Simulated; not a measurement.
Consider HgS in the zinc blende structure (space group F-43m, No. 216; a = 5.876 Å). Axes: x, y, z lie along the cube axes.

Computed with an electronic-structure code, PBEsol, PAW, cutoff 420 eV, no spin-orbit coupling.

For the base:

```
Quantity   Result
--------  -------
Pressure  0.0 GPa
```

One thing is altered: tensor shear ε_yz = +0.64 % (engineering shear γ = 0.0128); the atoms relax in the strained cell.

Problem. How does this affect the valley order?

Solution. The valley order (the lowest conduction-band minima on the path, energy above the VBM, named in the base's zone) amounts to Γ 0.01 eV; L along [1-11] 1.45 eV. In the base, the valence and conduction bands touch at Γ at this level of theory. The 0.01 eV is their splitting at Γ under the shear, and doesn't show that a gap is open throughout the zone.

Problem. Predict the new pressure.

Solution. The pressure (mean of the normal stresses, compression positive) is still 0.0 GPa.

Problem. Estimate the effect on the largest internal atomic displacement.

Solution. The largest internal atomic displacement is 0.010 Å.

With Hg present, leaving out spin-orbit coupling can change the band edges. Whether these cells are dynamically stable was not tested. The final runs are not spin-polarised.
